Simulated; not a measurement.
**Mo, response to strain**

The parent structure is Mo in the bcc (W type) structure (space group Im-3m, No. 229; a = 3.1611 Å; relaxed with 0.1 eV smearing). Axes: x, y, z lie along the cube axes.

Strains are applied to the cell and any free atomic positions relax.

Computed with an electronic-structure code, PBE, PAW, cutoff 420 eV, no SOC.

Notes on the quantities. energy relative to the base: free energy F; pressure: mean of the normal stresses, compression positive.

```
variant                         shortest interatomic distance  energy relative to the base  pressure
------------------------------  -----------------------------  ---------------------------  --------
base                                                  2.738 Å                   0 meV/atom   0.0 GPa
uniaxial strain ε_zz = −3.00 %                        2.711 Å                 +22 meV/atom   8.5 GPa
uniaxial strain ε_zz = −2.00 %                        2.720 Å                +9.4 meV/atom   5.5 GPa
uniaxial strain ε_zz = −1.50 %                        2.724 Å                +5.3 meV/atom   4.1 GPa
uniaxial strain ε_zz = −0.50 %                        2.733 Å                +0.6 meV/atom   1.3 GPa
uniaxial strain ε_zz = +1.00 %                        2.747 Å                +2.2 meV/atom  -2.5 GPa
uniaxial strain ε_zz = +1.50 %                        2.751 Å                          ___       ___
uniaxial strain ε_zz = +2.00 %                        2.756 Å                +8.7 meV/atom  -4.9 GPa
uniaxial strain ε_zz = +2.50 %                            ___                 +13 meV/atom       ___
uniaxial strain ε_zz = +3.00 %                        2.765 Å                 +19 meV/atom  -7.1 GPa
```

**Question.** Complete the table.

**Answer.** 
- uniaxial strain ε_zz = +1.50 %, energy relative to the base: +4.9 meV/atom
- uniaxial strain ε_zz = +1.50 %, pressure: -3.7 GPa
- uniaxial strain ε_zz = +2.50 %, shortest interatomic distance: 2.761 Å
- uniaxial strain ε_zz = +2.50 %, pressure: -6.0 GPa

Stability against distortions was not tested. All final runs are without spin polarisation.
